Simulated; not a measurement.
The parent structure is GaP in the zinc blende structure (space group F-43m, No. 216; a = 5.452 Å).

The other end (x = 1) is GaAs in the zinc blende structure (space group F-43m, No. 216): 22.73 Å³/atom, gap 0.97 eV.

Method: plane-wave PAW DFT at the r2SCAN level (unnamed code 500 eV), no SOC, earlier PAW set.

For the base:

The valence-band top at Γ is 0.00, 0.00, 0.00 eV.

Perturbation: As replaces 33.3 % of the P, ordered in a cell of 6 atoms (starting symmetry Imm2) and fully relaxed.

Starting cell:

```xyz
6
Lattice="0.0000 -2.7624 -2.7624 -5.5249 0.0000 0.0000 2.7624 5.5249 -2.7624" Properties=species:S:1:pos:R:3 pbc="T T T"
P     -1.3812    -1.3812    -1.3812
As    -1.3812     1.3812    -4.1436
P     -4.1436     1.3812    -1.3812
Ga     0.0000     0.0000     0.0000
Ga     0.0000     2.7624    -2.7624
Ga    -2.7624     0.0000    -2.7624
```

**Question.** Estimate the effect on the hole mass, mean first-shell distances and valence-band top at Γ.

**Answer.** The hole mass is 0.080 mₑ along a, 2.9 mₑ along b, 0.37 mₑ along c (at Γ; axes of the conventional Imm2 cell, a = 3.90, b = 11.71, c = 5.52 Å, not the vectors of the starting cell above); the mean first-shell distances amounts to P–Ga 2.368 Å (end compound 2.361 Å), As–Ga 2.439 Å (end compound 2.453 Å); the valence-band top at Γ (three highest levels, from the VBM) goes from 0.00, 0.00, 0.00 eV to 0.00, -0.06, -0.06 eV.

Each cell is one ordered arrangement of few atoms, which overstates ordering effects compared with a random alloy. Effective masses come from finite differences of ±0.01 Å⁻¹. No phonon test of stability was made.
